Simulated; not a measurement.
zinc blende MgTe, (001) cell, strained to CdTe +1.0% (MgTe held in this type, which need not be the stable form; held in plane at the lattice of CdTe strained by +1 %): strain +2.68 and +2.68 % in plane, -3.70 % along the normal after relaxing.

```xyz
4
Lattice="4.7266 0.0000 0.0000 0.0000 4.7266 0.0000 0.0000 0.0000 6.2690" Properties=species:S:1:pos:R:3 pbc="T T T"
Mg     0.0000     0.0000     0.0000
Te     2.3633     0.0000     1.5673
Mg     2.3633     2.3633     3.1345
Te     0.0000     2.3633     4.7018
```

Levels used, each named beside its values: PBE (plane waves to 420 eV, PAW); PBE with spin-orbit coupling (plane waves to 420 eV, PAW); HSE06 (plane waves to 420 eV, PAW); HSE06 with spin-orbit coupling (plane waves to 420 eV, PAW). Geometries and values that name no level are of the first. Values not marked SOC have no spin–orbit coupling. Its k-point mesh 7×7×5, Fermi–Dirac width 0.01 eV. HSE06 ran on meshes of its own (4×4×3); its edges and gaps are taken over the mesh and over extra points off it, mostly where PBE has its edges.

All levels ran on one geometry.

```json
[
 {"level": "PBE", "mesh": "7×7×5", "gap (eV)": "2.14", "valence edge over the mean potential (eV)": "-0.40", "conduction edge (eV)": "1.74"},
 {"level": "HSE06", "mesh": "4×4×3", "gap (eV)": "2.97", "valence edge over the mean potential (eV)": "-0.92", "conduction edge (eV)": "2.05"},
 {"level": "PBE+SOC", "mesh": "7×7×5", "gap (eV)": "1.92", "valence edge over the mean potential (eV)": "-0.17", "conduction edge (eV)": "1.75"},
 {"level": "HSE06+SOC", "mesh": "4×4×3", "gap (eV)": "2.73", "valence edge over the mean potential (eV)": "-0.68", "conduction edge (eV)": "2.05"}
]
```
